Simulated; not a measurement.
SrO2 (I4/mmm, No. 139; structure not from a measured cell), treated with HSE06 (PAW).

Settings: plane-wave cutoff 500 eV, 8×8×8 k mesh, gaussian smearing 0.02 eV, scalar-relativistic PAW data made under PBE.

Cell (relaxed at this level):

SrO2 is taken in the tetragonal space group I4/mmm (No. 139), Pearson symbol tI6. Lattice parameters: a = b = 3.5379 Å, c = 6.6981 Å, α = β = γ = 90.00°. Sr on 2a is coordinated by 10 O at 2.607–2.616 Å. O on 4e sees 1 O at 1.466 Å and 5 Sr at 2.607–2.616 Å. (Neighbours: up to the widest gap in distance over summed covalent radii, below 1.35, at either atom; cation-cation and far metal-metal contacts left out.)
(The calculation used a cell of 3 atoms; values per cell refer to that cell.)

Task: What does this level give for the band gap?

Result: 
* **band gap**: 4.59 eV (on the SCF k mesh)

Note: the relaxation could not lower the start's symmetry, so the cell can be a saddle point above a distorted one.

Spin–orbit coupling is not included.

Static lattice: no zero-point or thermal effects.

Cost on a shared machine: about 9 core-minutes (a rough figure).
